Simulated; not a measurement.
**metastable alpha cristobalite: the defect Zr on the Si site (Zr_Si)**

Level of theory: PBE, PAW (plane waves to 420 eV). The supercell holds 96 host sites (2×2×2 repeats of a cell of 12 atoms), with a 2×2×2 shifted k-point sampling for the final energies. Site at the start: the Si site. Charged cells carry a point-charge image correction with potential alignment at far atoms. Dielectric constants: PBE linear response of the host. Host gap at this level: 5.51 eV. A cell of this size leaves errors of a few tenths of an eV. PBE underestimates the host's gap, which shifts levels and can delocalise carriers. Spin–orbit coupling is left out. Each state is the lowest found from its start.

Formation energies E_f are given with the Fermi level at the valence-band maximum. Chemical conditions: O-rich (Δμ(Si) = -8.35 eV, Δμ(Zr) = -10.26 eV, bounded by monoclinic ZrO2; only phases computed here count, gases as isolated molecules at 0 K); Si-rich (Δμ(Si) = 0.00 eV, Δμ(Zr) = -2.00 eV, bounded by ZrSi2 (Cmcm); only phases computed here count, gases as isolated molecules at 0 K). Reference phases: Si: silicon, Zr: hcp Zr.

Charges with a result: +1, 0, −1. Others weren't obtained, and one of them could lie lower, also by skipping a charge.

| charge | moment (μB) | largest move off a lattice site (Å) | image correction with alignment (eV) | E_f, O-rich (eV) | E_f, Si-rich (eV) |
|---|---|---|---|---|---|
| +1* | fractional | 0.48 | – | – | – |
| 0 | not spin-polarised | 0.47 | 0.00 | 1.08 | 1.16 |
| −1† | 1.0 | 0.61 | 0.23 | – | – |

* At this level the carrier isn't localised at the defect: at charge +1 holes occupy the valence band. Such a state is shallow or no state of the defect, and this cell gives it no level.

† Not settled in this cell, so no level is given: charge −1: level within 0.1 eV of a band edge or past it.

Flagged in the runs: a doubtful potential alignment, a host whose relaxation on this sampling wasn't shown to rest, a strain field that reaches the edge of the cell.

All states together cost very roughly 2.4 core-hours.
